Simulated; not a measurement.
**rock-salt YAs (0 0 1) on zinc-blende InSb (0 0 1) (film strained to the substrate, started from cuts of the bulks and a machine-learned relaxation; slabs In16Sb16 and As20Y20, which can lie off the formulas)**

A periodic stack without vacuum, rock-salt YAs (0 0 1) on zinc-blende InSb (0 0 1) (film strained to the substrate, started from cuts of the bulks and a machine-learned relaxation; slabs In16Sb16 and As20Y20, which can lie off the formulas): substrate slab In16Sb16, film As20Y20, surface cells [[2, 0], [2, 2]] and [[-3, -1], [-1, -2]], film strained by +1.9 and +1.9 %, outermost planes Sb/In and AsY/AsY as cut, which need not be the usual terminations and can put a slab off its formula.

The start was prepared with a machine-learned potential, and the result is one local minimum, with the in-plane cell held and forces under 0.04 eV/Å; the film can end far from its bulk form.

Level of theory: PBE (plane waves to 420 eV, PAW). Spin–orbit coupling is left out; the runs are not spin-polarised. Its k-point mesh 3×3×1, Fermi–Dirac width 0.05 eV.

* **interface area**: 88.1 Å²
* **period**: 24.96 Å
* **heights between the nearest atoms of the two slabs at the two interfaces**: 2.54 and 2.40 Å
* **Sb–Y contacts across the interfaces within 1.22 times the sum of covalent radii**: 8, mean 3.49 Å
* **In–Y contacts across the interfaces within 1.22 times the sum of covalent radii**: 6, mean 3.62 Å
* **As–In contacts across the interfaces within 1.22 times the sum of covalent radii**: 4, mean 2.88 Å
* **As–Sb contacts across the interfaces within 1.22 times the sum of covalent radii**: 2, mean 2.74 Å

```
In4Y5As5Sb4
1.0
    9.38684    -0.00047    -0.01432
    0.00080     9.38507     0.19756
   -4.33515     4.81907    25.07263
In Sb As Y
16 16 20 20
Direct
  0.15552   0.86275   0.26355
  0.63848   0.86595   0.24785
  0.14490   0.36679   0.24862
  0.64195   0.37830   0.24861
  0.83527   0.18580   0.11685
  0.32525   0.19091   0.12203
  0.84443   0.69169   0.12504
  0.30368   0.70950   0.11104
  0.00483   0.73430   0.48651
  0.52413   0.75340   0.49283
  0.16820   0.20014   0.49408
  0.86204   0.25128   0.49709
  0.94629   0.04597   0.37847
  0.47004   0.05321   0.38679
  0.96078   0.53913   0.38485
  0.45295   0.53618   0.39057
  0.11141   0.13419   0.18993
  0.61301   0.16011   0.18370
  0.12271   0.66679   0.19241
  0.59657   0.66354   0.17737
  0.40780   0.99386   0.05425
  0.87997   0.96820   0.05152
  0.20307   0.46904   0.06208
  0.89390   0.47810   0.06411
  0.23353   0.96483   0.44828
  0.75934   0.99253   0.46006
  0.23208   0.50678   0.46236
  0.74152   0.53699   0.45705
  0.44111   0.82864   0.32453
  0.91524   0.82412   0.31756
  0.42618   0.33670   0.31771
  0.92323   0.33599   0.31473
  0.21362   0.28565   0.71699
  0.81358   0.48433   0.71607
  0.01271   0.88398   0.71588
  0.61380   0.08369   0.71884
  0.41138   0.68593   0.71675
  0.05757   0.65200   0.59879
  0.65467   0.85250   0.59891
  0.85712   0.24659   0.60352
  0.46185   0.45154   0.59971
  0.26107   0.05291   0.60108
  0.32042   0.15572   0.95218
  0.92207   0.34959   0.94705
  0.11615   0.75796   0.94755
  0.71622   0.94924   0.95532
  0.51935   0.55161   0.95130
  0.16665   0.51846   0.83070
  0.76463   0.72068   0.83150
  0.96721   0.11807   0.83298
  0.56649   0.31733   0.83405
  0.36960   0.92011   0.83390
  0.11263   0.58542   0.71668
  0.71210   0.78309   0.71657
  0.91521   0.18262   0.71873
  0.51372   0.38565   0.71743
  0.31262   0.98576   0.71807
  0.16589   0.35122   0.60265
  0.75755   0.54495   0.60250
  0.95387   0.94995   0.60196
  0.56086   0.14858   0.60701
  0.36247   0.74931   0.60337
  0.21632   0.46354   0.94401
  0.82065   0.64797   0.94574
  0.02438   0.05436   0.94807
  0.62673   0.26005   0.94805
  0.41172   0.84648   0.94790
  0.26752   0.21691   0.83290
  0.86768   0.41835   0.83268
  0.06496   0.81971   0.83245
  0.67018   0.02016   0.83436
  0.46766   0.61874   0.83400
```
